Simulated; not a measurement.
Take Rh in the fcc (Cu type) structure (space group Fm-3m, No. 225; relaxed with 0.1 eV smearing) as the base.

```xyz
1
Lattice="0.0000 1.8776 1.8776 1.8776 0.0000 1.8776 1.8776 1.8776 0.0000" Properties=species:S:1:pos:R:3 pbc="T T T"
Rh     0.0000     0.0000     0.0000
```

Cartesian axes are those of the cell as printed.

Level of theory: Kohn–Sham DFT with the LDA functional, run with PAW and 420 eV plane waves, no spin-orbit coupling.

Strains are applied to the cell and any free atomic positions relax.

One change was made to it. Results:

```json
[
 {"quantity": "energy relative to the base (free energy F)", "base": "0 meV/atom", "after": "+7.4 meV/atom"},
 {"quantity": "pressure (mean of the normal stresses, compression positive)", "base": "0.0 GPa", "after": "0.3 GPa"}
]
```

Q: Name the change that was made.
A. tensor shear ε_xy = +0.86 %
B. tensor shear ε_xy = +1.43 %
C. tensor shear ε_xy = +1.14 %

A: B, tensor shear ε_xy = +1.43 %. For comparison, the energy relative to the base in the other runs: tensor shear ε_xy = +0.86 % gives +2.7 meV/atom; tensor shear ε_xy = +1.14 % gives +4.7 meV/atom.

Whether these cells are dynamically stable was not tested. All final runs are without spin polarisation.
